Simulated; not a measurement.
An input (LDA (plane waves to 420 eV, PAW, no spin-orbit coupling)):

Input:
```yaml
crystal:
  lattice:
    - [3.7208544877, 0, 0]
    - [0, 3.7208544877, 0]
    - [0, 0, 3.63155398]
  atoms:
    - { symbol: Cu, position: [0.5, 0, 0] }
    - { symbol: Cu, position: [0, 0.5, 0] }
    - { symbol: Cu, position: [0, 0, 0.5] }
    - { symbol: N, position: [0, 0, 0] }
basis: { ecutwfc: 420, ecutrho_ratio: 4, xc_grid: 2, fft_grid_basis: typed }
kpoints: { mp_grid: { grid: [13, 13, 13] } }
hamiltonian:
  xc: lda
  dispersion: none
  pseudopotentials: { kind: paw }
scf: { occupations: { method: fermi_dirac, width: 0.05 }, convergence: { dr2_threshold: 0.0000000004 } }
relax: { f_tol: 0.005, max_steps: 50 }
output: { forces: true, stress: true }
checkpoint: { write: state.ck, write_every: 1000 }
```

Q: Which symmetry and how many k-points will the program report, and about how many plane waves at Γ?

A: Space group P4/mmm (ITA 123) with 16 operations, k-points 196 of 2197, and 989 plane waves at Γ.

Q: And the final pressure?

A: 4.01 GPa (compression positive).

The cells carry an imposed strain or load. Whether these cells are dynamically stable was not tested. The final runs are not spin-polarised. The cell was made from Cu₃N (space group Pm-3m, No. 221) by this change: uniaxial strain ε_zz = −2.40 %.
